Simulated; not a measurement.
Consider ZnSe in the zinc blende structure (space group F-43m, No. 216).

```
ZnSe
1.0
    0.00000     2.86651     2.86651
    2.86651     0.00000     2.86651
    2.86651     2.86651     0.00000
Se Zn
1 1
Direct
  0.75000   0.75000   0.75000
  0.00000   0.00000   0.00000
```

Cartesian axes are those of the cell as printed.

Computed with PBE, PAW, 420 eV (no spin-orbit coupling), earlier PAW set.

For the base:

| Property | Result |
|---|---|
| Smallest direct gap | 1.15 eV |
| Shortest interatomic distance | 4.691 bohr |
| Band gap | 1.15 eV |

Perturbation: a free-standing slab of 1 layer (2 atoms, 2 a layer) is cut normal to [110], with 15 Å of vacuum and the in-plane cell held at bulk.

**Question.** What does the calculation give for the gap character after the change?

**Answer.** The gap character amounts to indirect, U → Γ.

**Question.** What happens to the smallest direct gap?

**Answer.** The smallest direct gap increases by 0.85 eV, from 1.15 eV to 2.00 eV.

**Question.** Predict the new shortest interatomic distance.

**Answer.** The shortest interatomic distance decreases by 0.424 bohr, from 4.691 bohr to 4.267 bohr.

**Question.** Estimate the effect on the band gap.

**Answer.** The band gap rises by 0.76 eV to 1.91 eV.

No phonon test of stability was made. k-point labels follow each cell's own Brillouin zone.
